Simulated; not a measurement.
The reference is KZnF₃ in the cubic perovskite structure (space group Pm-3m, No. 221).

```xyz
5
Lattice="4.0523 0.0000 0.0000 0.0000 4.0523 0.0000 0.0000 0.0000 4.0523" Properties=species:S:1:pos:R:3 pbc="T T T"
K      0.0000     0.0000     0.0000
Zn     2.0261     2.0261     2.0261
F      2.0261     0.0000     2.0261
F      0.0000     2.0261     2.0261
F      2.0261     2.0261     0.0000
```

Cartesian axes are those of the cell as printed.

Computed with DFT with PBEsol, PAW potentials and a 420 eV plane-wave cutoff, without spin-orbit coupling.

It is then changed as follows: uniaxial strain ε_zz = −1.80 %, all other strain components held at zero; the atoms relax in the strained cell.

Problem. Predict the stress tensor and what it implies for the stiffness.

Solution. Stress of the strained cell less that of the base (GPa, compression positive):
```
   0.99    0.00    0.00
   0.00    0.99    0.00
   0.00    0.00    2.68
```

Then −Δσ_ii/ε with ε = -0.0180 gives secant stiffness values (nonlinear terms included at this strain): C33 ≈ 149 GPa, C13 ≈ 55 GPa and C23 ≈ 55 GPa.

No phonon test of stability was made. Many cubic perovskites are stable only at high temperature; tilts and polar distortions were not tested.
